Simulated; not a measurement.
Band offset of BP/AlN (110) on BP by the potential line-up, from a (110) superlattice of 7 layers of BP and 7 of AlN (both in the zinc blende type), in-plane lattice that of BP; the cell holds B7P7Al7N7 (AlN held in this type, which need not be the stable form). Offsets are the edge of AlN less that of BP.

Values marked by level come from PBE (plane waves to 420 eV, PAW); r2SCAN (plane waves to 500 eV, PAW); HSE06 (plane waves to 420 eV, PAW). Geometries and values that name no level are of the first. Spin–orbit coupling is left out; PBE gaps are too small against experiment. Its k-point mesh 7×5×1, Fermi–Dirac width 0.01 eV. HSE06 ran on meshes of its own (6×5×6, 6×5×7); its edges and gaps are taken over the mesh and over extra points off it, mostly where PBE has its edges.

```json
[
 {"quantity (eV)": "valence edge over the bulk's mean potential (HSE06)", "BP": "6.883", "AlN": "2.381"},
 {"quantity (eV)": "conduction edge over the same (HSE06)", "BP": "8.855", "AlN": "6.610"}
]
```

In the superlattice the mean electrostatic potential energy in AlN lies +1.502 eV against that in BP (PBE).

Task: Work out the offsets and the type of alignment.

Result: Valence: 2.381 − (6.883) + (+1.502) = -3.00 eV. Conduction: 6.610 − (8.855) + (+1.502) = -0.74 eV. The junction is type II (staggered).
